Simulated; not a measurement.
Base system: CuAu (space group P4/mmm, No. 123; a = 2.869 Å, c = 3.645 Å; relaxed with 0.1 eV smearing). Axes: x, y, z lie along a, b, c of the conventional cell.

The values are results of an electronic-structure code, PBE, PAW, cutoff 420 eV, no spin-orbit coupling, not measurements.

Base values:

| Quantity | Result |
|---|---|
| Shortest interatomic distance | 2.727 Å |

Modification: the cell is compressed by 3.00 % along x with no lateral relaxation; the atoms relax in the strained cell.

Problem. How does this affect the energy relative to the base, stress and shortest interatomic distance?

Solution. The energy rises by 8.1 meV/atom; the stress (xx, yy, zz, yz, xz, xy; compression positive) amounts to (6.1, 4.0, 4.2, 0.0, 0.0, 0.0) GPa; the shortest interatomic distance shrinks by 0.022 Å, from 2.727 Å to 2.705 Å.

Whether these cells are dynamically stable was not tested. The final runs are not spin-polarised.
